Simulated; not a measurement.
Cell of (CdS)7/(HgSe)1 zinc blende (001) superlattice on CdS (CdS held in this type, which need not be the stable form), relaxed at this level with a, b, angles of the cell held:

```yaml
crystal:
  lattice:
    - [4.19022, 0.00000, 0.00000]
    - [0.00000, 4.19022, 0.00000]
    - [0.00000, 0.00000, 24.10044]
  atoms:
    - { symbol: Cd, position: [0.00000, 0.00000, 0.00176] }
    - { symbol: S, position: [0.50000, 0.00000, 0.06348] }
    - { symbol: Cd, position: [0.50000, 0.50000, 0.12508] }
    - { symbol: S, position: [0.00000, 0.50000, 0.18654] }
    - { symbol: Cd, position: [0.00000, 0.00000, 0.24804] }
    - { symbol: S, position: [0.50000, 0.00000, 0.30949] }
    - { symbol: Cd, position: [0.50000, 0.50000, 0.37099] }
    - { symbol: S, position: [0.00000, 0.50000, 0.43243] }
    - { symbol: Cd, position: [0.00000, 0.00000, 0.49393] }
    - { symbol: S, position: [0.50000, 0.00000, 0.55538] }
    - { symbol: Cd, position: [0.50000, 0.50000, 0.61688] }
    - { symbol: S, position: [0.00000, 0.50000, 0.67834] }
    - { symbol: Cd, position: [0.00000, 0.00000, 0.73988] }
    - { symbol: S, position: [0.50000, 0.00000, 0.80122] }
    - { symbol: Hg, position: [0.50000, 0.50000, 0.86453] }
    - { symbol: Se, position: [0.00000, 0.50000, 0.93392] }
```

Computed with PBE (plane waves to 420 eV, PAW). No spin–orbit coupling. Its k-point mesh 7×7×2, Fermi–Dirac width 0.01 eV.

Problem. Give the plane-averaged electrostatic potential energy of an electron along the normal (the smooth PAW potential), about its mean over the cell.

Solution. (z (Å), V (eV)): (0.000, -0.60); (0.298, -0.28); (0.595, 0.49); (0.744, 0.66); (1.041, 0.13); (1.339, -0.43); (1.636, -0.48); (1.934, -0.09); (2.083, 0.30); (2.380, 0.63); (2.678, -0.05); (2.975, -0.58); (3.273, -0.25); (3.570, 0.49); (3.719, 0.64); (4.017, 0.09); (4.314, -0.44); (4.612, -0.48); (4.909, -0.07); (5.058, 0.31); (5.356, 0.61); (5.653, -0.08); (5.951, -0.58); (6.248, -0.22); (6.397, 0.17); (6.695, 0.64); (6.992, 0.06); (7.290, -0.45); (7.587, -0.47); (7.736, -0.34); (8.033, 0.35); (8.331, 0.59); (8.629, -0.11); (8.926, -0.58); (9.224, -0.19); (9.372, 0.20); (9.670, 0.64); (9.967, 0.03); (10.265, -0.45); (10.563, -0.46); (10.711, -0.31); (11.009, 0.38); (11.306, 0.58); (11.604, -0.14); (11.901, -0.58); (12.050, -0.46); (12.348, 0.24); (12.645, 0.64); (12.943, 0.00); (13.240, -0.45); (13.389, -0.49); (13.687, -0.29); (13.984, 0.42); (14.282, 0.57); (14.579, -0.16); (14.728, -0.47); (15.026, -0.44); (15.323, 0.28); (15.621, 0.63); (15.918, -0.02); (16.216, -0.45); (16.364, -0.48); (16.662, -0.26); (16.960, 0.46); (17.257, 0.56); (17.555, -0.18); (17.703, -0.48); (18.001, -0.42); (18.298, 0.30); (18.596, 0.62); (18.894, -0.02); (19.042, -0.29); (19.340, -0.37); (19.637, -0.06); (19.935, 0.66); (20.232, -0.38); (20.381, -1.35); (20.679, -2.60); (20.976, -2.61); (21.274, -1.36); (21.571, 0.67); (21.869, 1.26); (22.018, 1.24); (22.315, 1.30); (22.613, 1.26); (22.910, 1.11); (23.208, 1.02); (23.357, 1.03); (23.654, 0.47); (23.952, -0.40)
